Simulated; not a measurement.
H on the 1x1 (111) surface of fcc Cu, one in a 1x1 cell, energies for each (5.7 Å²). Energies are against ½ H2(g), without zero-point or thermal terms; each row is named by its start.

The numbers are results of PBE (plane waves to 420 eV, PAW), not measurements.

Slab: 4 Cu atoms (one a layer), 6.2 Å thick at the start under the adsorbate (thin: gaps and levels are the slab's own); k 12x12x1, smearing 0.1 eV, dipole-corrected; 2 atoms held, the rest relaxed; each run with such symmetry as its start has; no spin, no spin-orbit, no U, no dispersion correction.

A negative adsorption energy means that the adsorbate is more stable on the surface than in its reference. Heights count from the host atoms within 0.3 Å of the top one.

```json
[
 {"starting site": "top Cu", "E_ads (eV)": "0.77", "height (Å)": "1.50", "nearest host atom (Å)": "Cu 1.50", "bonded to": "Cu", "Δ work function (eV)": "0.68", "lateral drift (Å)": "0.0"},
 {"starting site": "hollow Cu-Cu-Cu over Cu at depth 2.1 Å", "E_ads (eV)": "-0.10", "height (Å)": "0.84", "nearest host atom (Å)": "Cu 1.71", "bonded to": "3 Cu", "Δ work function (eV)": "0.08", "lateral drift (Å)": "0.0"},
 {"starting site": "hollow Cu-Cu-Cu over Cu at depth 4.1 Å", "E_ads (eV)": "-0.10", "height (Å)": "0.84", "nearest host atom (Å)": "Cu 1.70", "bonded to": "3 Cu", "Δ work function (eV)": "0.07", "lateral drift (Å)": "0.0"},
 {"starting site": "bridge Cu-Cu (span 2.6 Å)", "E_ads (eV)": "-0.10", "height (Å)": "0.85", "nearest host atom (Å)": "Cu 1.71", "bonded to": "3 Cu", "Δ work function (eV)": "0.08", "lateral drift (Å)": "0.7"}
]
```
